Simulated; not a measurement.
The starting structures come from a database of crystals and need not be the phases stable at ambient conditions.

 Where the default PAW files enter, the runs use the earlier of the program's two default sets.

Evanescent states of Ga$_{2}$HgTe$_{4}$ (I-4, not sure to be the ambient phase, 7 atoms a cell, 32.8 Å³ an atom) along the normal of (001)

The numbers are results of r2SCAN (plane waves, PAW), not measurements.

The gap is the functional's own, uncorrected, and κ follows it; spin-orbit coupling is left out.

Energies count from the valence-band top; κ is the least over a 6×6 mesh across the current.

```
E (eV)  κ (1/Å)  where
------  -------  -----
0.04      0.065      Γ
0.10      0.095      Γ
0.17      0.103      Γ
0.24      0.108      Γ
0.32          …      Γ
0.39          …      Γ
0.46          …      Γ
0.53          …      Γ
0.59          …      Γ
0.67          …      Γ
0.73      0.108      Γ
0.81          …      Γ
0.88      0.093      Γ
0.94      0.082      Γ
1.01      0.064      Γ
1.08      0.034      Γ
```

Q: Complete the blanks.

A: 
- 0.32, κ (1/Å): 0.112
- 0.39, κ (1/Å): 0.115
- 0.46, κ (1/Å): 0.116
- 0.53, κ (1/Å): 0.117
- 0.59, κ (1/Å): 0.115
- 0.67, κ (1/Å): 0.113
- 0.81, κ (1/Å): 0.102
